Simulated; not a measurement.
The starting structures come from a database of crystals and need not be the phases stable at ambient conditions.

 Where the default PAW files enter, the runs use the earlier of the program's two default sets.

By PBEsol, the system below comes out a metal.

```xyz
6
Lattice="4.1329 0.0000 0.0000 0.0000 5.0088 0.0000 2.0664 0.0000 3.5792" Properties=species:S:1:pos:R:3 pbc="T T T"
Fe     0.0000     0.0000     0.0000
Fe     0.0000     2.5044     0.0000
Fe     4.1329     1.2522     2.3861
Fe     2.0664     3.7566     1.1931
Ge     4.1329     3.7566     2.3861
Ge     2.0664     1.2522     1.1931
```

Space group of this cell: P6_3/mmc. The cell is taken as given; by PBEsol its mean pressure is -8.8 GPa.

Signs of the converged moments (0: under 0.4 μB), in the order of the atoms: + + + + 0 0.

Computed with PBEsol (plane waves, PAW).

The current runs along the normal of the first two printed vectors; no spin-orbit coupling. The conductance is averaged over 0.1 eV about the Fermi level. Scaled by the factor s: all lengths (ions clamped). The meshes follow the cell: 16×12×16 and 24×20 across at s = 0.98, 16×12×16 and 22×18 across at s = 1.00, 16×12×16 and 22×18 across at s = 1.02.

| s | mean pressure (GPa) | ballistic conductance per area (both spins) (× 10¹⁵ S/m²) |
|---|---|---|
| 0.98 | 0.5 | 0.82 |
| 1.00 | -8.8 | 0.91 |
| 1.02 | -15.4 | ? |

Task: Take the slope of the ballistic conductance per area (both spins) against ln s from the two given rows, extrapolate to s = 1.02, and say what the run there gives.

Result: Slope = (0.82 − 0.91) / ln 0.98 = 4.45 × 10¹⁵ S/m². The line gives 0.91 + (4.45) × ln 1.02 = 1.00 × 10¹⁵ S/m². The run gives 0.86 × 10¹⁵ S/m², 0.14 × 10¹⁵ S/m² under the line, 157 % of the predicted step.
